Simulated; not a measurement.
**Converging the k-point mesh: the (100) slab of FeS2 (cut from a parent of space group no. 58; 12 atoms in the cell)**

```
CELL_PARAMETERS angstrom
      5.38034     0.00000     0.00000
      0.00000     3.36757     0.00000
      0.00000     0.00000    22.38711
ATOMIC_POSITIONS crystal
  Fe 0.50000 0.50000 0.35218
  Fe 0.00000 0.00000 0.45072
  S  0.87818 0.50000 0.31268
  S  0.12182 0.50000 0.39168
  S  0.62182 0.00000 0.41123
  S  0.37818 0.00000 0.49022
  Fe 0.50000 0.50000 0.54927
  Fe 0.00000 0.00000 0.64782
  S  0.87818 0.50000 0.50977
  S  0.12182 0.50000 0.58877
  S  0.62182 0.00000 0.60832
  S  0.37818 0.00000 0.68732
```

Level of theory: PBE (plane waves, PAW).

Base settings: basis.ecutwfc = 420 eV; kpoints.mp_grid.grid = 2 5 1; hamiltonian.xc = pbe; hamiltonian.pseudopotentials = {kind: paw} (the program's default PAW files); scf.occupations.method = fermi_dirac; scf.occupations.width = 0.05 eV.

Only quantities that move along the ladder and can be compared are tabulated.

The count of work is k-points × plane waves × bands × iterations; it is no time. Core times come from one kind of shared machine, to one figure; runs under 30 s give none.

The starting cell comes from a database of computed structures (which also holds hypothetical and non-ambient phases and stackings), without a prior relaxation at this level. The slab is cut from that crystal, and its faces are unrelaxed. Its lattice was rescaled by up to half a per cent. Spin polarisation is off, so a magnetic state, if there is one, cannot be reached. In the base run, forces exceed 1 eV/Å. Without a gap this mesh is coarse (it stands for a supercell whose shortest in-plane vector is 11 Å).

Steps (kpoints.mp_grid.grid): 1 2 1; 2 2 1; 2 3 1; 2 5 1; 3 4 1; 3 5 1; 4 5 1; 4 6 1; 5 7 1; 5 8 1; 6 10 1; 7 11 1; 9 13 1; 10 16 1; 12 18 1; 14 21 1; 16 25 1.

Task: What is the coarsest kpoints.mp_grid.grid that holds the forces within 0.02 eV/Å of the last step, with all finer ones?

Result: 7 11 1, at 0.18 of the last step's count of work and about 0.2 of the last step's time; the step before is off by 0.022 eV/Å.

Task: What is the coarsest kpoints.mp_grid.grid that holds the free energy within 1 meV/atom of the last step, with all finer ones?

Result: 5 7 1, at 0.092 of the last step's count of work and about 0.1 of the last step's time; the step before is off by 2.9 meV/atom.

| kpoints.mp_grid.grid | free energy less the last step's (meV/atom) | largest difference of a force vector from the last step's (eV/Å) | count of work / last | core time / last (rough) |
|---|---|---|---|---|
| 1 2 1 | -17.21 | 2.023 | 0.024 | – |
| 2 2 1 | 63.69 | 0.417 | 0.041 | – |
| 2 3 1 | 6.70 | 0.423 | 0.038 | – |
| 2 5 1 | 3.34 | 0.153 | 0.051 | – |
| 3 4 1 | -6.29 | 0.185 | 0.051 | – |
| 3 5 1 | -0.61 | 0.076 | 0.046 | – |
| 4 5 1 | -0.20 | 0.063 | 0.077 | – |
| 4 6 1 | -2.86 | 0.064 | 0.11 | 0.1 |
| 5 7 1 | 0.82 | 0.021 | 0.092 | 0.1 |
| 5 8 1 | 0.24 | 0.030 | 0.12 | 0.1 |
| 6 10 1 | 0.44 | 0.022 | 0.18 | 0.2 |
| 7 11 1 | 0.03 | 0.005 | 0.18 | 0.2 |
| 9 13 1 | -0.07 | 0.002 | 0.30 | 0.3 |
| 10 16 1 | -0.02 | 0.003 | 0.42 | 0.5 |
| 12 18 1 | 0.01 | 0.001 | 0.60 | 0.6 |
| 14 21 1 | 0.00 | 0.001 | 0.75 | 0.9 |
| 16 25 1 | 0.00 | 0.000 | 1.0 | 1 |

Keys are those of the program.
